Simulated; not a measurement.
## Competing hops of Si-vacancy pair in fcc Al, neutral cell

System: Si-vacancy pair (Si on one host Al site, one Al site vacant) in fcc Al (neutral cell). Computed with PBE, PAW (plane waves to 420 eV).

Cell of 32 host sites held at the relaxed PBE lattice; a 4×4×4 k-point mesh shifted by half a step; Fermi-Dirac width 0.10 eV, spin-restricted; finite-size errors left in. No zero-point or tunnelling terms. Forms of the defect that were not tried may lie lower. The order of the sites in energy changes with the mesh.

Barriers: single points on a 6×6×6 k-point mesh shifted by half a step at the bands' geometries.

```tsv
Route	Start site over the lowest site run (eV)	Hop (Å)	Forward barrier (eV)	Backward barrier (eV)	Neighbours at the start	Neighbours at the saddle	Saddle order	Forward, on the band's own sampling (eV)
Si and the vacancy change places (Si-vacancy distance between ideal sites 2.86 Å throughout)	0.00	2.81	0.50	0.50	4 Al at 2.79, 2 Al at 2.85, 5 Al at 2.86 Å	2 Al at 2.55, 2 Al at 2.57, 2 Al at 3.06, 2 Al at 3.18 Å	not checked, on a symmetry element	0.52
a nearby Al atom hops onto the vacant site (Si-vacancy distance between ideal sites 2.86 Å throughout)	0.00	2.73	0.50	0.50	Al at 2.79, Al at 2.82, 2 Al at 2.83, Al at 2.86, Al at 2.88, 2 Al at 2.89, 2 Al at 2.92; Si at 2.79 Å	2 Al at 2.63, Al at 2.69, 2 Al at 3.05, 2 Al at 3.22; Si at 2.56 Å	not checked, on a symmetry element	0.50
a nearby Al atom hops onto the vacant site (Si-vacancy distance between ideal sites 4.04 → 4.95 Å)	0.06	2.76	0.57	0.55	4 Al at 2.82, 2 Al at 2.86, 4 Al at 2.89, Al at 2.91 Å	4 Al at 2.63, 2 Al at 3.11, 2 Al at 3.12 Å	not checked, on a symmetry element	0.53
a nearby Al atom hops onto the vacant site (Si-vacancy distance between ideal sites 5.72 → 4.95 Å)	0.12	2.78	0.54	0.57	4 Al at 2.83, Al at 2.85, Al at 2.87, 4 Al at 2.89, Al at 2.90 Å	4 Al at 2.64, Al at 3.07, Al at 3.08, Al at 3.16, Al at 3.18 Å	not checked, on a symmetry element	0.52
```

Paths come from nudged elastic bands with a climbing image.  A band can be held on a symmetry element, so unchecked saddle points there may be too high.
